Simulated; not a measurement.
## β-phase GaSe (model structure)

Method: r²SCAN+rVV10 (plane waves, PAW).

Cell: relaxed at this level.

For β-phase GaSe (model structure), the interlayer binding energy comes out as 15.1 meV/Å², the layer repeat distance is 8.058 Å and the gap between the layers comes out as 3.311 Å.

Spin–orbit coupling is not included.

Computed values are for the static lattice.

Cost on a shared machine: very roughly 6 core-minutes.

A model structure was made by putting elements into a prototype or built by hand; here it ended with the formula and space group of a phase in our tables.

The program is an electronic-structure code.
